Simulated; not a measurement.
The slab is MgO(100), 3x3 primitive surface cells, 3 layers, lowest layer fixed; cell 8.9 x 8.9 Å; about 4 Å thick over its heavy atoms, 18 atoms held. The numbers are results of PBE-D3(BJ) (plane waves to 420 eV, PAW), not measurements. k mesh 1 x 1 x 1. The slab states were run without spin polarisation. A thicker slab, a larger cell or a denser mesh can move such energies by a tenth of an eV or more. No zero-point or entropy terms are included. Relaxed states are local minima reached from one prepared geometry each.

One Si2Cl6 a cell is brought to MgO(100). Relaxed result near the molecule:

```
atom    x (Å)   y (Å)   z (Å)
------  -----  ------  ------
Mg(18)  2.978  -0.009   5.239
Mg(24)  2.979   2.966   5.242
Si(b0)  3.993   1.253   8.886
Si(b1)  3.845   1.193  11.218
Cl(b2)  5.053   2.642  12.016
Cl(b3)  1.904   1.523  11.778
Cl(b4)  4.443  -0.649  11.882
Cl(b5)  5.948   0.965   8.344
Cl(b6)  3.320   3.083   8.251
Cl(b7)  2.804  -0.245   8.143
```

Task: What is the adsorption energy against the free Si2Cl6 and the slab before, and how much of it is dispersion?

Result: -0.70 eV (negative: bound); the D3 term gives -0.76 eV of it. Without the D3 term the molecule would not be bound in this geometry (+0.06 eV), so it is physisorbed. Nearest contact to the surface: Mg(18)-Cl(b7) 2.92 Å, too long for a normal Mg-Cl bond.
